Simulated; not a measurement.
Start from GaAgS$_{2}$ in the chalcopyrite structure (space group I-42d, No. 122; a = 5.651 Å, c = 10.499 Å). Axes: x, y, z lie along a, b, c of the conventional cell.

Computed with DFT with PBEsol, PAW potentials and a 420 eV plane-wave cutoff, no SOC.

Base values:

| Item | Value |
|---|---|
| Pressure | 0.00 GPa |
| Electron mass | 0.12 mₑ along c, 0.14 mₑ across (at Γ) |

The change: the symmetric strain tensor [-0.0196 0.0034 0.0070; 0.0034 -0.0169 -0.0047; 0.0070 -0.0047 0.0108]; the atoms relax in the strained cell.

Question: Predict the new pressure.

Answer: The pressure (mean of the normal stresses, compression positive) goes from zero to 2.06 GPa.

Question: Predict the new electron mass.

Answer: The electron mass becomes 0.12 mₑ along z, 0.14 mₑ across (at Γ) (base: 0.12 mₑ along c, 0.14 mₑ across (at Γ)).

The levels and masses belong to the bands next to the band gap. Effective masses come from finite differences of ±0.01 Å⁻¹. Stability against distortions was not tested.
